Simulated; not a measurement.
Consider a 9-atom supercell of HfO2 in the fluorite structure (space group Fm-3m, No. 225) at its relaxed geometry.

```
HfO2
1.0
   -2.52227     2.52227     0.00000
    0.00000    -2.52227     2.52227
    7.56680     5.04453     2.52227
Hf O
3 6
Cartesian
  0.00000   0.00000   0.00000
  2.52227   0.00000   2.52227
  5.04453   2.52227   2.52227
  1.26113   1.26113   1.26113
  3.78340   1.26113   3.78340
  6.30566   3.78340   3.78340
  3.78340   3.78340   3.78340
 -1.26113   1.26113   1.26113
  1.26113   3.78340   1.26113
```

Calculations: PBEsol, without spin-orbit coupling, earlier PAW set.

One neutral defect a cell, atoms relaxed at fixed cell.

One change was made to it. Results:

The pressure goes from zero to 4.5 GPa; the largest displacement of a host atom from its site in the perfect cell amounts to 0.11 Å.

### Question
Which of these changes matches the shifts?
A) Li interstitial (started 2.18 Å from the nearest host atom), symmetric start
B) O on a Hf site (antisite)
C) Yb on a Hf site, symmetric start

### Answer
B, O on a Hf site (antisite). For comparison, the pressure in the other runs: Yb on a Hf site, symmetric start gives 9.0 GPa; Li interstitial (started 2.18 Å from the nearest host atom), symmetric start gives 12.9 GPa.

Other magnetic orders, which the real material may have, were not ruled out. The state of the 4f shell was not checked for lower solutions. In so small a cell the defect repeats every few ångströms: this is an ordered compound, not a dilute defect. A case with no gap was solved on a k-mesh chosen for an insulator, which is coarse for it. Defects with a symmetric start kept the site's symmetry and may sit on a saddle; the others started slightly shaken. Starting moments died away, wholly or in part, for Li interstitial (started 2.18 Å from the nearest host atom); another magnetic solution may exist. No Hubbard U is applied, and correlation can decide whether such a compound is a metal. This is not the structure that HfO2 has at room temperature and ambient pressure.
